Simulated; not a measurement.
```yaml
crystal:
  lattice:
    - [3.56704, 0.00000, 0.00000]
    - [0.00000, 3.56704, 0.00000]
    - [0.00000, 0.00000, 5.16594]
  atoms:
    - { symbol: Hf, position: [0.50000, 0.50000, 0.50000] }
    - { symbol: Hf, position: [0.00000, 0.00000, 0.00000] }
    - { symbol: O, position: [0.00000, 0.50000, 0.70010] }
    - { symbol: O, position: [0.00000, 0.50000, 0.20010] }
    - { symbol: O, position: [0.50000, 0.00000, 0.79990] }
    - { symbol: O, position: [0.50000, 0.00000, 0.29990] }
```

All values below come from PBEsol with spin-orbit coupling, rigid bands (plane waves, PAW). Condition of this run: spin-orbit coupling switched on. How the cell was made: cell and atoms relaxed with PBEsol.

Q: What conductivity effective mass do dilute electrons have at 300 K?

A: 0.84 (x), 0.84 (y), 1.11 (z) mₑ.

Q: Predict the hole conductivity mass (n e² τ/σ) at 300 K, by direction if it differs.

A: 2.1 (x), 2.1 (y), 1.64 (z) mₑ.

Q: And the band gap?

A: 4.57 eV at this level; semilocal functionals usually fall short of the measured gap.

Rigid bands, one relaxation time for all states, no polarons.

HfO2 (P4_2/nmc) is not the form stable at room temperature and pressure; it is a metastable, high-pressure, high- or low-temperature or hypothetical form.
